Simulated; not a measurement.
## C, response to strain

Start from C (space group P-3m1, No. 164; a cell from a computed database, its experimental status unchecked; an AB-stacked graphene bilayer, with vacuum along the Cartesian z axis).

```xyz
4
Lattice="2.4554 0.0000 0.0000 -1.2277 2.1264 0.0000 0.0000 0.0000 24.1253" Properties=species:S:1:pos:R:3 pbc="T T T"
C      0.0000     0.0000    13.7458
C      0.0000     0.0000    10.3795
C      0.0000     1.4176    10.3791
C      1.2277     0.7088    13.7462
```

Strains are applied to the cell and any free atomic positions relax.

Calculations: r2SCAN+rVV10 (PAW; 500 eV plane waves; no SOC).

Notes on the quantities. pressure: mean of the normal stresses, compression positive, averaged over the whole cell with its vacuum. It comes from the in-plane stress and shrinks as the vacuum grows, so the pressures and the fitted B and C belong to this cell height and are no bulk properties of carbon.

```json
[
 {"isotropic strain (%)": "-1.89", "pressure (GPa)": "5.0"},
 {"isotropic strain (%)": "0", "pressure (GPa)": "0.0"},
 {"isotropic strain (%)": "0.57", "pressure (GPa)": "-1.3"},
 {"isotropic strain (%)": "1.49", "pressure (GPa)": "?"},
 {"isotropic strain (%)": "2.05", "pressure (GPa)": "-4.4"}
]
```

### Question
Fit P = P₀ − Bδ + Cδ² with δ = (1 + ε)³ − 1 to the rows shown and predict the withheld row.

### Answer
Least squares on the printed values gives P₀ = 0.0 GPa, B = 80.5 GPa (for this cell with its vacuum, at held cell shape), C = 162 GPa (largest residual 0.0 GPa); this predicts -3.3 GPa, and the run gives -3.3 GPa, in agreement.

The k-mesh is 15 × 15 × 2, Γ-centred. Whether these cells are dynamically stable was not tested. This is not the structure that C has at room temperature and ambient pressure.
